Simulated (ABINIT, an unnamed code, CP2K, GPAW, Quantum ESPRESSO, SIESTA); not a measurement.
Code comparison for AlSn (P-6m2, 2 atoms in the cell)

Self-consistent single point.

```
AlSn
1.0
    4.19811     0.00000     0.00000
   -2.09905     3.63567     0.00000
    0.00000     0.00000     3.30685
Al Sn
1 1
Direct
  0.00000   0.00000   0.00000
  0.33333   0.66667   0.50000
```

All programs got the same cell, k-point mesh and kind of occupations (in the unnamed code's words: kpoints.mp_grid.grid = 7 7 8; scf.occupations.method = gaussian; scf.occupations.width = 0.1 eV); potentials, basis and cutoffs are each program's usual ones.

```csv
code,model,pressure (GPa),k-points,cutoff
Quantum ESPRESSO,"LDA (PZ), GBRV 1.5 ultrasoft (LDA) pseudopotentials",-3.11,40,40 Ry
ABINIT,"LDA (PW92), norm-conserving pseudopotentials (PseudoDojo nc-sr-04 LDA standard)",-3.08,40,72 Ry
GPAW,"LDA (Perdew-Wang 92), GPAW PAW datasets LDA (gpaw-data 1.0.1)",-3.21,40,550 eV
CP2K,"LDA (Pade form), GPW, DZVP-MOLOPT-SR-GTH basis, GTH-PADE potentials (GTH_POTENTIALS)",-3.29,197,grid 400 Ry
unnamed code,"LDA (PW92), PAW files made with PBE",-3.04,40,default
SIESTA,"LDA PW92, numerical atomic orbitals DZP, PseudoDojo LDA standard norm-conserving potentials (rewritten from UPF to PSML)",-2.63,200,grid 400 Ry
```

The spread over the programs that give each value: pressure within 0.66 GPa.

The starting cell comes from a database of computed structures (which also holds hypothetical and non-ambient phases and stackings), without a prior relaxation at this level. On the unnamed code's run: In the base run, with a pressure of about -3 GPa the cell is away from its equilibrium volume at this level.

Task: Why do the programs differ, and what cannot be compared?

Result: Differences of this kind can come from the potentials, where these differ, and from what each basis and cutoff leave unconverged. The valence holds different numbers of electrons (Quantum ESPRESSO 17, ABINIT 17, GPAW 17, CP2K 7, the unnamed code 17, SIESTA 17). The zero of total energies and Fermi levels follows the potentials and each program's conventions, so they are not compared here. CP2K and SIESTA use small atom-centred bases, whose incompleteness enters pressures, forces and empty levels differently from a plane-wave cutoff. The unnamed code's pressure is given at a fixed set of plane waves, as the other plane-wave codes print theirs. The same LDA comes in different parametrisations, which differ slightly. The programs reduce the same mesh by symmetry to different extents, which changes the work and not the result.

Left out of this page: Elk and FLEUR (not drawn, or without a comparable value).

Keys are those of the unnamed code.
